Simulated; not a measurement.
## By hand: surface energy of the Tl(0001) slab, the mean of its two faces

This concerns the surface energy of the Tl(0001) slab, the mean of its two faces. Reaction: 8 Tl (hcp) → cell A.

A: a slab of Tl (hcp, P6₃/mmc) cut along (0001), 8 atoms, hexagonal cell of 3.59 Å (11.2 Å²), symmetry P-3m1, 19.5 Å thick under 16 Å of vacuum, in-plane vectors held at the crystal's; planes from bottom to top: Tl × 8; all atoms within 0.5 Å of the crystal's sites, so no reconstruction; spin state with PBE: run without spin.

Method: PAW, neutral cells at 0 K with nuclei at rest, on structures from PBE. The program runs with its default PAW set. Other levels take these structures. The lattices are those relaxed with PBE, so at other levels the solids can be strained, which adds to the spread. A dispersion term (D3(BJ), or D4 for r2SCAN) was computed beside these levels and is taken off wherever the name lacks it. The runs are scalar-relativistic, without spin-orbit coupling.

Total energies of the cells in eV, at zero smearing width. They compare only within one column; the weights balance every element.

```
cell              atoms  weight        r2SCAN          RPBE
----------------  -----  ------  ------------  ------------
A: Tl(0001) slab      8      +1  -91668.17033  -91672.57899
Tl (hcp)              2      −4  -22917.15869  -22918.20218
```

r2SCAN: (-91668.17033) − 4 × (-22917.15869) = 0.4644 eV; dividing by 2 × 11.151 Å² and converting at 16.022 J/m² per eV/Å² gives 0.33 J/m².

RPBE: (-91672.57899) − 4 × (-22918.20218) = 0.2297 eV; dividing by 2 × 11.151 Å² and converting at 16.022 J/m² per eV/Å² gives 0.17 J/m².
